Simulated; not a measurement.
## A computed series for LiFeP: pressure series

Consider LiFeP (space group P4/nmm, No. 129; non-magnetic).

```
LiFeP
1.0
    3.64623     0.00000     0.00000
    0.00000     3.64623     0.00000
    0.00000     0.00000     5.82187
Li Fe P
2 2 2
Direct
  0.00000   0.50000   0.65402
  0.50000   0.00000   0.34598
  0.00000   0.00000   0.00000
  0.50000   0.50000   0.00000
  0.50000   0.00000   0.79288
  0.00000   0.50000   0.20712
```

Cell and atoms are relaxed at each pressure.

Computed with PBEsol/PAW, scalar-relativistic without spin-orbit coupling.

Candidates:
(a) pressure 3 GPa
(b) pressure 0.7 GPa
(c) pressure −2 GPa
(d) pressure −1 GPa

Before the change:

- c/a ratio = 1.597

Problem. Order them by c/a ratio, lowest first.

Solution. (a) pressure 3 GPa (1.585), (b) pressure 0.7 GPa (1.593), (d) pressure −1 GPa (1.602), (c) pressure −2 GPa (1.608)

Load acts through the strain it causes; cell and atoms are relaxed under it. Whether these cells are dynamically stable was not tested. Seeded moments were not kept for the base. The final runs are not spin-polarised.
